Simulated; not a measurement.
Consider the following.

```xyz
7
Lattice="4.0720 0.0000 0.0000 2.0360 3.5265 0.0000 2.0360 -1.1755 7.8326" Properties=species:S:1:pos:R:3 pbc="T T T"
Li     2.0360     1.1755     2.3142
Li     6.1080     1.1755     5.5183
Li     4.0720     0.0000     3.2273
Li     4.0720     2.3510     4.6052
Sr     0.0000     0.0000     0.0000
P      4.0720     2.3510     2.0662
P      4.0720     0.0000     5.7664
```

No spin polarisation.

Method: PBEsol (PAW; 420 eV plane waves; scalar-relativistic without spin-orbit coupling). Γ-centred 9×9×9 mesh, Fermi–Dirac width 0.05 eV.

**Question.** Predict the valence-band top at Γ and gap character.

**Answer.** 
* **Valence-band top at Γ (three highest levels, from the VBM)**: 0.00, 0.00, -0.59 eV
* **Gap character**: indirect, Γ → F

The cells carry an imposed strain or load. Whether these cells are dynamically stable was not tested. The cell was made from SrLi₄P₂ (space group R-3m, No. 166; a cell from a computed database, its experimental status unchecked) by this change: biaxial strain −4.20 %, plane normal [001], relaxed out of plane.
